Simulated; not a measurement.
Step 3 of the relaxation of N on the O site + O vacancy in monoclinic HfO2, charge 0: positions (Å) and forces (eV/Å). These are PBE, PAW (plane waves to 420 eV) values and carry that method's errors. 2×2×2 shifted k-points, spin-polarised from a moment of 1 μB. The relaxation began from the geometry relaxed at the charge before, with small random moves.

```
95
Lattice="10.3230 0.0000 0.0034 0.0000 10.4240 0.0000 -1.8001 0.0000 10.5525" Properties=species:S:1:pos:R:3:forces:R:3 pbc="T T T"
Hf     1.2313     0.2207     1.1028   -0.0709    0.2191   -0.0436
Hf     0.7206     2.4030     3.6612    0.0076   -0.1132    0.1037
Hf     3.4730     2.8336     1.5425    0.0665    0.0611   -0.0178
Hf     3.0407     4.9768     4.1824   -0.0360    0.0118   -0.0960
N     -0.2455     0.8631     4.4999   -0.0832   -0.0518   -0.0152
O      0.0352     1.7742     1.7464    0.1374   -0.1036   -0.0925
O      1.5173     3.6887     5.1618   -0.0291    0.1351    0.0977
O      1.9161     3.9892     2.4947    0.0573    0.0100    0.0200
O      2.3774     1.2822     2.7891   -0.0140   -0.0547    0.1158
O      2.8308     1.3462     0.1096   -0.0749    0.0024    0.0216
O      4.2528     3.5201     3.4196    0.0003   -0.0562    0.0141
O      4.6769     4.3168     0.7848   -0.0134   -0.0195    0.0150
Hf     0.2348     0.2210     6.3877    0.2235    0.0636    0.0901
Hf    -0.1306     2.3886     9.0121    0.0331    0.0202    0.1119
Hf     2.5990     2.8722     6.8732    0.0019   -0.0876   -0.1230
Hf     2.0994     5.0110     9.4627    0.0946   -0.0438   -0.0403
O     -1.3065     0.8688     9.7418    0.0758    0.0625   -0.0376
O     -0.9131     1.7208     7.1694    0.0421   -0.0927   -0.1349
O      0.5273     3.8832    10.4310    0.0081   -0.0675   -0.0223
O      0.9750     3.9684     7.8026    0.0244   -0.0124   -0.0135
O      1.4757     1.2836     7.9753    0.0169    0.0373   -0.0069
O      3.3335     3.5276     8.7030    0.0325    0.0404    0.1100
O      3.7982     4.3392     6.0769   -0.0494   -0.0729    0.0450
Hf     1.2329     5.4381     1.0989   -0.0366    0.1375   -0.0304
Hf     0.7871     7.5789     3.7454   -0.0792   -0.1314   -0.1684
Hf     3.4718     8.0373     1.5199    0.0307    0.0366    0.1034
Hf     3.0323    10.1519     4.1401    0.0106    0.0807    0.0469
O     -0.3997     6.0633     4.4669   -0.0056    0.0278   -0.0144
O      0.0420     6.9426     1.8302    0.0245   -0.0315    0.0025
O      1.4830     9.0234     5.1547   -0.0123    0.2755    0.0476
O      1.8863     9.1599     2.4965    0.0780   -0.0821    0.1458
O      2.3833     6.4959     2.7691   -0.0122   -0.0007    0.0138
O      2.8262     6.5584     0.1196   -0.0489    0.0121    0.0088
O      4.2473     8.7331     3.4188   -0.0055   -0.0520   -0.0470
O      4.6770     9.5264     0.7764   -0.0036    0.0187   -0.0019
Hf     0.3014     5.4506     6.3899    0.0944   -0.1473   -0.0154
Hf    -0.1175     7.6175     9.0091   -0.0089   -0.0458    0.0017
Hf     2.5641     8.0425     6.8084    0.0679   -0.0954    0.1285
Hf     2.1192    10.2177     9.4373    0.0081   -0.0978    0.0013
O     -1.3101     6.1093     9.7353    0.0038   -0.0188    0.0105
O     -0.8703     6.9359     7.0919   -0.0748    0.0737    0.0611
O      0.5279     9.0926    10.4292    0.0440    0.0129   -0.0282
O      0.9939     9.1414     7.8016   -0.0083    0.0223    0.0032
O      1.4596     6.4904     8.0439    0.0411   -0.0132   -0.0515
O      1.9129     6.4841     5.4131    0.0160    0.1150    0.0298
O      3.3375     8.7375     8.7003   -0.0253   -0.0123   -0.0416
O      3.7788     9.5311     6.0587   -0.0439    0.0500   -0.0475
Hf     6.3965     0.2148     1.0975    0.0184   -0.0124   -0.0046
Hf     5.9494     2.3747     3.7299    0.0448    0.0530   -0.0173
Hf     8.6102     2.8434     1.5031   -0.0231    0.0558    0.0974
Hf     8.1690     4.9898     4.1663    0.0107   -0.0110    0.0132
O      4.7040     0.9242     4.4849   -0.0721   -0.0709    0.0143
O      5.1911     1.6971     1.8452   -0.0169    0.0199   -0.0095
O      6.5962     3.8810     5.1474   -0.0168   -0.0316   -0.0051
O      7.0266     3.9559     2.5057   -0.0045   -0.0065   -0.0149
O      7.5547     1.2766     2.7501   -0.0592    0.0504   -0.0212
O      7.9729     1.3419     0.1039    0.0033    0.0068    0.0192
O      9.3595     3.5265     3.4015   -0.0235   -0.0211   -0.0575
O      9.8186     4.3600     0.8077   -0.0104   -0.0126   -0.0380
Hf     5.4909     0.2243     6.3548    0.1435   -0.0682   -0.0008
Hf     5.0570     2.3744     9.0124   -0.0551    0.0904    0.0014
Hf     7.7206     2.8405     6.8150   -0.0504   -0.0164    0.0343
Hf     7.2890     5.0066     9.4552   -0.0332    0.0158    0.0561
O      3.8290     0.9140     9.7504    0.0045   -0.0054   -0.0175
O      4.2892     1.7107     7.1136   -0.1313    0.0571   -0.0115
O      5.6913     3.8743    10.4221    0.0171    0.0069   -0.0232
O      6.1517     3.9590     7.7898   -0.0261   -0.0124   -0.0191
O      6.6244     1.2684     8.0333    0.0166    0.0010   -0.0118
O      7.0805     1.3519     5.3886   -0.0383    0.0045    0.0310
O      8.4771     3.5050     8.7389   -0.0028   -0.0269   -0.0632
O      8.9357     4.3092     6.0752    0.0088    0.0199   -0.0405
Hf     6.3821     5.4464     1.0985   -0.0070    0.0184   -0.0413
Hf     5.9817     7.6153     3.7382   -0.0962    0.0458   -0.0558
Hf     8.6355     8.0431     1.5436    0.0362    0.0578   -0.0243
Hf     8.2929    10.2584     4.1876   -0.0427   -0.0600    0.0012
O      4.7478     6.1223     4.4666    0.0420    0.0338    0.0271
O      5.1925     6.9403     1.8399    0.0790   -0.0903   -0.0297
O      6.6081     9.0886     5.1566   -0.0788   -0.0043    0.0082
O      7.0572     9.1626     2.4993   -0.0087   -0.0232    0.0102
O      7.5370     6.4792     2.7570   -0.0258    0.0140    0.0260
O      7.9716     6.5603     0.1224   -0.0016   -0.0006   -0.0038
O      9.3741     8.6677     3.4685    0.0423   -0.0444   -0.0283
O      9.8332     9.5542     0.8235   -0.0833   -0.0419   -0.0291
Hf     5.4956     5.4488     6.3697    0.0274   -0.0194   -0.0199
Hf     5.0333     7.6065     9.0139    0.0298    0.0141    0.0195
Hf     7.6902     8.0304     6.8181    0.1371    0.1317   -0.0087
Hf     7.2918    10.2049     9.4469   -0.0674   -0.0572    0.0551
O      3.8262     6.1248     9.7531   -0.0039   -0.0180    0.0123
O      4.2956     6.9363     7.1114   -0.0068    0.0018   -0.0050
O      5.7059     9.0910    10.4215   -0.0027    0.0022   -0.0054
O      6.1450     9.1671     7.7879   -0.0644    0.0011    0.0091
O      6.6335     6.4891     8.0346   -0.0403    0.0158   -0.0134
O      7.0939     6.5549     5.3918   -0.0392   -0.0179   -0.0095
O      8.4747     8.7006     8.7243   -0.0127   -0.0205   -0.0180
O      8.8956     9.5467     6.1330   -0.0227   -0.0504   -0.0493
```

The cell's energy here lies 0.040 eV above the relaxed end, reached after 6 steps.
